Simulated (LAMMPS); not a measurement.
Symmetric tilt boundaries about [001] in SiC (zinc blende) at 0 K, each the lowest of many starting structures.

Level of theory: classical force field (static), pair style tersoff, file SiC_Erhart-Albe.tersoff; code LAMMPS.

| rotation (°) | energy | Σ | excess volume | plane |
|---|---|---|---|---|
| 22.6 | 3.09 J/m² | 13 | 0.96 Å | (510) |
| 28.1 | 2.80 J/m² | 17 | 0.45 Å | (410) |
| 36.9 | 2.36 J/m² | 5 | 0.34 Å | (310) |
| 43.6 | 3.14 J/m² | 29 | 0.42 Å | (520) |
| 53.1 | 2.26 J/m² | 5 | 0.30 Å | (210) |
| 67.4 | 2.75 J/m² | 13 | 0.38 Å | (320) |

Caution: in zinc blende a boundary also has a polarity, which the axes of the two grains fix.

Caution: in every row the lowest energy was reached by only one start, so a lower structure may have been missed.
